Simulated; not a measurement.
A 72-atom cell of Ti on the Si site in alpha quartz, charge −1, off equilibrium (a step of a relaxation). These are PBE, PAW (plane waves to 420 eV) values and carry that method's errors. 2×2×2 Γ-centred k-points, spin-polarised from a moment of 1 μB. The relaxation began from the geometry relaxed at the charge before, with small random moves.

```
72
Lattice="10.042 0.000 0.000 -5.021 8.697 0.000 0.000 0.000 11.019" Properties=species:S:1:pos:R:3 pbc="T T T"
Ti    -1.141     1.992     1.849
Si     2.388     0.070     3.645
Si     1.459     2.315    -0.036
O     -1.119     3.274     3.166
O      0.546     1.773     1.133
O      1.406     1.209     4.324
O      0.842     3.741     4.909
O      3.335     0.734     2.490
O      2.939     2.619     0.591
Si    -1.168     2.031     7.345
Si     2.466     0.011     9.136
Si     1.330     2.305     5.510
O     -1.062     3.178     8.498
O      0.280     1.783     6.653
O      1.560     1.175     9.806
O      0.873     3.699    10.307
O      3.433     0.684     8.010
O      2.788     2.520     6.184
Si    -3.736     6.470     1.836
Si    -0.112     4.365     3.741
Si    -1.213     6.605    -0.012
O     -3.584     7.641     2.958
O     -2.312     6.192     1.113
O     -1.027     5.578     4.375
O     -1.703     8.095     4.805
O      0.821     4.931     2.527
O      0.218     6.844     0.719
Si    -3.724     6.449     7.345
Si    -0.135     4.315     9.195
Si    -1.200     6.713     5.513
O     -3.564     7.636     8.449
O     -2.295     6.195     6.614
O     -1.105     5.401     9.915
O     -1.638     7.987    10.273
O      0.750     5.029     8.033
O      0.229     6.970     6.249
Si     3.903     2.089     1.798
Si     7.310    -0.144     3.716
Si     6.301     2.272    -0.082
O      4.004     3.235     2.949
O      5.356     1.781     1.165
O      6.447     1.069     4.389
O      5.915     3.660     4.771
O      8.275     0.388     2.530
O      7.783     2.561     0.478
Si     3.862     2.094     7.328
Si     7.387     0.004     9.174
Si     6.379     2.274     5.490
O      3.901     3.291     8.438
O      5.314     1.870     6.652
O      6.389     1.136     9.784
O      5.737     3.678    10.316
O      8.364     0.650     8.038
O      7.827     2.512     6.192
Si     1.261     6.364     1.872
Si     4.931     4.351     3.681
Si     3.769     6.662     0.030
O      1.281     7.468     3.071
O      2.724     6.169     1.175
O      3.950     5.412     4.423
O      3.226     7.936     4.886
O      5.837     5.097     2.557
O      5.224     6.929     0.706
Si     1.281     6.405     7.363
Si     4.840     4.399     9.178
Si     3.780     6.570     5.553
O      1.438     7.544     8.509
O      2.714     6.068     6.679
O      3.894     5.522     9.885
O      3.261     8.039    10.346
O      5.837     5.085     8.084
O      5.216     6.904     6.243
```

Q: Which atoms (counted from 1) feel the largest forces, and how much energy is released by the end of this relaxation?

A: 
```json
[
 {"atom": "Si38", "Fx": "0.77", "Fy": "1.08", "Fz": "-0.76", "size (eV/Å)": "1.52"},
 {"atom": "Si39", "Fx": "1.04", "Fy": "0.79", "Fz": "0.63", "size (eV/Å)": "1.45"},
 {"atom": "O6", "Fx": "0.46", "Fy": "-0.72", "Fz": "-0.47", "size (eV/Å)": "0.97"},
 {"atom": "O44", "Fx": "-0.48", "Fy": "-0.60", "Fz": "0.36", "size (eV/Å)": "0.85"}
]
```
Relaxation lowers the energy by 0.24 eV.
